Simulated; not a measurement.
Defect: interstitial O in TiO2 (Pbcn), charge state -2. Computed with PBE, PAW (plane waves to 420 eV).

Cell of 96 host sites held at the relaxed PBE lattice; the Γ point alone; Fermi-Dirac width 0.01 eV, spin-restricted; finite-size errors left in. No zero-point or tunnelling terms. The charge state is imposed; whether it is stable for some Fermi level was not computed. Sites that were not tried may lie lower.

Image 2 of the converged band (several atoms move together, O the farthest), 0.16 eV above the start, with the true forces in eV/Å:

```xyz
97
Lattice="9.158 0.000 0.000 0.000 11.148 0.000 0.000 0.000 9.846" Properties=species:S:1:pos:R:3:forces:R:3 pbc="T T T"
Ti     2.287     3.815     3.673    0.0339    0.0103   -0.0538
Ti     2.525     3.878     8.601    0.0402   -0.0173    0.0400
Ti     2.268     9.294     3.772    0.0045   -0.0024    0.0027
Ti     2.315     9.361     8.584   -0.0081    0.0120    0.0102
Ti     6.880     3.792     3.676    0.0160   -0.0267   -0.0578
Ti     6.640     3.907     8.664    0.0296    0.0435    0.0008
Ti     6.876     9.284     3.621    0.0006   -0.0030   -0.0015
Ti     6.828     9.362     8.658   -0.0134    0.0039   -0.0030
Ti     2.266     1.807     1.210    0.0005    0.0025   -0.0039
Ti     2.268     1.816     6.162   -0.0027    0.0008   -0.0044
Ti     2.245     7.392     1.238   -0.0078    0.0057   -0.0059
Ti     2.372     7.211     6.308    0.0019    0.0447   -0.0220
Ti     6.865     1.812     1.227   -0.0156   -0.0037   -0.0099
Ti     6.892     1.813     6.174    0.0105    0.0062   -0.0145
Ti     6.779     7.204     1.073    0.0293    0.0420   -0.0033
Ti     6.890     7.384     6.157   -0.0258   -0.0129    0.0106
Ti     0.022     4.557     1.161    0.0252    0.0044   -0.0239
Ti    -0.014     4.552     6.218    0.0271   -0.0006   -0.0094
Ti     0.004    10.135     1.215   -0.0143    0.0192    0.0189
Ti    -0.022    10.131     6.181    0.0006   -0.0050   -0.0059
Ti     4.611     4.620     1.131    0.0355    0.0307   -0.1098
Ti     4.569     4.604     6.122    0.0344    0.0295   -0.1601
Ti     4.540    10.157     1.279   -0.0188   -0.0140   -0.0302
Ti     4.607    10.158     6.112    0.0105    0.0064    0.0254
Ti     0.000     0.978     3.693    0.0139    0.0024   -0.0141
Ti    -0.010     1.014     8.619   -0.0218    0.0099   -0.0117
Ti    -0.005     6.582     3.701    0.0046    0.0141    0.0010
Ti    -0.005     6.565     8.620   -0.0101   -0.0161   -0.0100
Ti     4.570     1.006     3.699   -0.0125    0.0023    0.0168
Ti     4.578     0.962     8.617    0.0148    0.0065   -0.0195
Ti     4.567     6.610     3.680   -0.0035   -0.0027   -0.0275
Ti     4.584     6.382     8.628    0.0225   -0.0517   -0.0133
O      3.196     3.411     0.547   -0.0542   -0.0317    0.0468
O      3.340     3.458     5.326   -0.0269   -0.0368   -0.0493
O      3.317     9.064     0.410    0.0157    0.0095    0.0152
O      3.347     8.999     5.343   -0.0118    0.0032   -0.0014
O      7.877     3.484     0.369   -0.0077    0.0075   -0.0134
O      7.930     3.446     5.294   -0.0407   -0.0041    0.0185
O      7.901     9.014     0.396   -0.0158   -0.0128   -0.0053
O      7.923     9.007     5.318    0.0057   -0.0013    0.0174
O      1.229     2.105     4.551   -0.0227   -0.0110    0.0149
O      1.215     2.113     9.461   -0.0215   -0.0163   -0.0168
O      1.257     7.664     4.551   -0.0085    0.0023   -0.0026
O      1.266     7.698     9.435    0.0122    0.0137    0.0024
O      5.822     2.109     4.510   -0.0174    0.0023    0.0049
O      5.809     2.164     9.428    0.0109   -0.0350   -0.0067
O      5.808     7.706     4.550   -0.0031   -0.0102    0.0094
O      5.765     7.811     9.418   -0.0022    0.0332   -0.0067
O      3.532     4.889     2.831   -0.0219   -0.0003   -0.0070
O      3.143     5.340     7.418    0.1271   -0.1330    0.0336
O      3.514    10.459     2.879    0.0032    0.0046   -0.0053
O      3.527    10.532     7.782    0.0035   -0.0079   -0.0038
O      8.099     4.894     2.839   -0.0061    0.0056    0.0088
O      8.041     4.895     7.821   -0.0010   -0.0049    0.0096
O      8.097    10.465     2.864   -0.0084   -0.0078   -0.0083
O      8.110    10.475     7.780    0.0005    0.0034    0.0019
O      1.012     0.654     2.079   -0.0179   -0.0174    0.0040
O      1.057     0.673     6.996   -0.0059    0.0015    0.0043
O      1.089     6.232     2.100    0.0046    0.0016    0.0045
O      0.879     6.273     6.946    0.0568   -0.0245    0.0112
O      5.612     0.677     2.055   -0.0009    0.0026    0.0004
O      5.624     0.685     6.992   -0.0089    0.0080    0.0070
O      5.601     6.236     2.156   -0.0027   -0.0137   -0.0246
O      5.629     6.224     7.001    0.0079   -0.0232    0.0351
O      1.036     4.894     4.558   -0.0126    0.0028   -0.0050
O      1.105     4.895     9.425    0.0038   -0.0049    0.0121
O      1.040    10.470     4.532   -0.0101    0.0015    0.0137
O      1.033    10.475     9.459    0.0004    0.0036   -0.0074
O      5.604     4.895     4.540    0.0064    0.0120   -0.0471
O      6.101     5.457     9.837    0.0696    0.0843   -0.0141
O      5.627    10.457     4.513   -0.0076    0.0053   -0.0085
O      5.618    10.537     9.458   -0.0016   -0.0029    0.0085
O      3.520     0.676     0.399    0.0234   -0.0310   -0.0145
O      3.530     0.676     5.341   -0.0173    0.0137    0.0010
O      3.520     6.255     0.415    0.0063    0.0330    0.0165
O      3.541     6.242     5.229   -0.0079    0.0034    0.0079
O      8.085     0.673     0.400    0.0046    0.0010   -0.0089
O      8.114     0.657     5.325   -0.0293   -0.0040    0.0202
O      8.307     6.293     0.458    0.0269    0.0050    0.0072
O      8.057     6.235     5.305    0.0050    0.0041    0.0118
O      1.181     3.441     2.110   -0.0318    0.0057    0.0092
O      1.262     3.477     7.014   -0.0003   -0.0174   -0.0159
O      1.217     9.011     2.077   -0.0020    0.0009    0.0022
O      1.242     9.013     6.997    0.0035   -0.0082   -0.0091
O      5.799     3.472     2.036    0.0070    0.0018   -0.0189
O      5.870     3.458     6.899   -0.0838    0.0464    0.0521
O      5.794     8.997     2.052   -0.0170    0.0100   -0.0116
O      5.825     9.061     6.981    0.0019   -0.0055    0.0008
O      3.308     2.103     2.890   -0.0121   -0.0013    0.0215
O      3.344     2.185     7.807    0.0036    0.0013   -0.0053
O      3.330     7.719     2.844   -0.0178    0.0241   -0.0087
O      3.368     7.781     7.817   -0.0175   -0.0328   -0.0118
O      7.897     2.118     2.848   -0.0162    0.0169    0.0009
O      7.917     2.126     7.774   -0.0086    0.0032    0.0033
O      7.884     7.657     2.846    0.0106   -0.0130    0.0070
O      7.884     7.691     7.805   -0.0011    0.0057   -0.0077
O      4.569     4.361    -1.021   -0.0216   -0.0127    0.3893
```
